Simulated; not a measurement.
**Stackings of InSe on InSe**

Shifts are of the upper layer in fractions of its own cell; each row is held in its registry by symmetry or ends near it. The vacuum step is the top level less the bottom one. Sheets.

Methods: PBE+D3(BJ) (plane waves to 420 eV, PAW); PBE (plane waves to 420 eV, PAW); r2SCAN (plane waves to 500 eV, PAW). Geometries and values that name no level are of the first. Spin–orbit coupling is left out; PBE gaps are too small against experiment. A dipole correction is on.

```
registry and contact                                                      space group  spacing (Å)  energy over the lowest (meV/Å²)  vacuum step (eV)  PBE gap (eV)
------------------------------------------------------------------------  -----------  -----------  -------------------------------  ----------------  ------------
antiparallel, no shift; facing atoms over hollows or bridges                    P-3m1         3.02                              0.7              0.00          1.08
antiparallel, shifted by (1/3,2/3); facing Se atop Se                           P-3m1         3.71                              7.3              0.00          1.19
antiparallel, shifted by (2/3,1/3); facing atoms over hollows or bridges        P-3m1         2.89                              0.0              0.00          1.01
parallel, no shift; facing Se atop Se                                           P-6m2         3.72                              7.3              0.00          1.20
parallel, shifted by (1/3,2/3); facing atoms over hollows or bridges             P3m1         2.97                              0.3              0.00          1.06
```
